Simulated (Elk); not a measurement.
## A series of runs on a sheet of PtSe2 (3 atoms in the cell)

```xyz
3
Lattice="3.7227 0.0000 0.0000 -1.8613 3.2239 0.0000 0.0000 0.0000 16.9820" Properties=species:S:1:pos:R:3 pbc="T T T"
Pt     0.0000     0.0000     8.4910
Se     0.0000     2.1493     9.9820
Se     1.8613     1.0746     7.0000
```

Base run A: revPBE, all-electron FP-LAPW, Elk's shipped species files, default APW+lo basis in Elk, self-consistent single point.

Its settings: xctype = 21; stype = 1; swidth = 0.00367493 Ha; ngridk = 5 5 1; rmtscf = 0.89; maxscl = 100.

The starting cell was generated: these elements placed on a structure prototype, without a prior relaxation; it need not be a known phase or ordering of this composition. Its lattice was rescaled in the plane by a random factor within 2.5 % of one. Spin-orbit coupling is off. Spin polarisation is off. Values depend on the basis (sphere radii, cutoffs, local orbitals), which need not be converged. Gaps are read on the 5 × 5 in-plane mesh, which can miss band edges between its points. The dash for run A means that no gap was read from that run, not that revPBE makes the sheet a metal.

A dash stands where there is no value to compare (another energy zero or no entropy term, no result, no spin, no clean gap, or a mesh too coarse for one). 

Runs:
- B: xctype: 21 → default [LDA (PW92)]
- C: xctype: 21 → 20 [PBE]
- D: xctype: 21 → 22 [PBEsol]
- E: xctype: 21 → 26 [Wu-Cohen GGA]

```tsv
run	gap on the mesh (eV)
A	–
B	(withheld)
C	(withheld)
D	0.980
E	0.993
```

Problem. What belongs in the gaps?

Solution. 
- B, gap on the mesh (eV): 0.939
- C, gap on the mesh (eV): 1.015
